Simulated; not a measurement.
**Thickness series in AlN**

The parent structure is AlN in the zinc blende structure (space group F-43m, No. 216).

```
AlN
1.0
    0.00000     2.18491     2.18491
    2.18491     0.00000     2.18491
    2.18491     2.18491     0.00000
N Al
1 1
Cartesian
  3.27737   3.27737   3.27737
  0.00000   0.00000   0.00000
```

Cartesian axes are those of the cell as printed.

Free-standing slabs (2 atom(s) a layer) normal to [110] with 15 Å of vacuum; in-plane cell held at bulk.

Level of theory: r2SCAN (PAW; 500 eV plane waves; without spin-orbit coupling).

Notes on the quantities. excess energy per area of both faces: slab less bulk energy over the cell's area: twice a surface energy; layer's space group: with vacuum.

| variant | gap character | excess energy per area of both faces | layer's space group | band gap |
|---|---|---|---|---|
| base | – | – | – | 3.94 eV |
| 1 layer | indirect, U → Γ | – | Pmm2 (No. 25) | 1.63 eV |
| 2 layers | indirect, k = (0.182, 3/8, 0) in the run's primitive reciprocal basis → Γ | 4.05 J/m² | Pmn2_1 (No. 31) | 3.38 eV |
| 3 layers | indirect, X → Γ | 5.22 J/m² | Pmm2 (No. 25) | ? |
| 4 layers | indirect, k = (0.364, -1/2, 0) in the run's primitive reciprocal basis → Γ | 4.99 J/m² | Pmn2_1 (No. 31) | 3.01 eV |
| 5 layers | indirect, U → Γ | 5.05 J/m² | Pmm2 (No. 25) | 2.84 eV |
| 6 layers | indirect, U → Γ | 5.04 J/m² | Pmn2_1 (No. 31) | 3.15 eV |
| 7 layers | indirect, U → Γ | 5.04 J/m² | Pmm2 (No. 25) | 3.11 eV |

Q: Estimate the withheld band gap from the trend, taking odd and even numbers of layers apart.

A: 
- 3 layers, band gap: 2.08 eV

The excess energy carries the mismatch between the slab's and the bulk's meshes. Whether these cells are dynamically stable was not tested. This is not the structure that AlN has at room temperature and ambient pressure. k-point labels follow each cell's own Brillouin zone.
